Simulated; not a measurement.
## Hypothetical P6_3/mmc SnSe2: pressure series

Start from SnSe₂ in the 2H-MoS2 type structure (space group P6_3/mmc, No. 194; a = 3.770 Å, c = 11.292 Å; a hypothetical phase, not in the database extracts checked; stacked along the Cartesian z axis, but no longer van der Waals layered: on relaxation the layers closed up to Se–Se contacts of 3.09 Å between them, and the cell is metallic at this level).

Cell and atoms are relaxed at each pressure.

Computed with DFT with PBEsol-D3(BJ), PAW potentials and a 420 eV plane-wave cutoff, no spin-orbit coupling.

Notes on the quantities. enthalpy: H = E + PV relative to the base's energy.

```tsv
change	enthalpy	density	shortest interatomic distance
base	–	6.61 g/cm³	277.9 pm
pressure 0.3 GPa	+0.04 eV/atom	6.64 g/cm³	277.6 pm
pressure 0.7 GPa	+0.10 eV/atom	6.68 g/cm³	277.2 pm
pressure 1.5 GPa	+0.21 eV/atom	6.76 g/cm³	276.5 pm
pressure 3 GPa	+0.42 eV/atom	…	…
pressure 5 GPa	+0.70 eV/atom	7.06 g/cm³	273.5 pm
pressure 7.5 GPa	+1.03 eV/atom	7.26 g/cm³	271.7 pm
```

**Question.** Some entries are withheld; estimate them.

**Answer.** 
- pressure 3 GPa, density: 6.89 g/cm³
- pressure 3 GPa, shortest interatomic distance: 275.1 pm

Load acts through the strain it causes; cell and atoms are relaxed under it. Stability against distortions was not tested. Competing high-pressure phases were not computed. All final runs are without spin polarisation.
